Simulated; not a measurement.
Input:

```yaml
crystal:
  lattice:
    - [-0.00443, 3.25642, 3.34708]
    - [3.32097, -0.01412, 3.35677]
    - [3.31259, 3.25774, -0.00575]
  atoms:
    - { symbol: Te, position: [0.00000, 0.00000, 0.00000] }
    - { symbol: Pb, position: [0.50000, 0.50000, 0.50000] }
```

No spin polarisation.

Level of theory: DFT with PBE, PAW potentials and a 420 eV plane-wave cutoff, spin-orbit coupling left out. k-mesh 9×9×9 (Γ-centred); smearing 0.05 eV (Fermi–Dirac).

### Question
Predict the gap character and band gap.

### Answer
- Gap character: indirect, Z → R
- Band gap: 0.81 eV

With Pb and Te present, leaving out spin-orbit coupling can change the band edges. The cells carry an imposed strain or load. No phonon test of stability was made. The cell was made from PbTe in the rock salt structure (space group Fm-3m, No. 225) by this change: strain tensor (xx, yy, zz, yz, xz, xy) = (+1.04, −0.63, +2.13, −0.24, +0.06, −0.20) %.
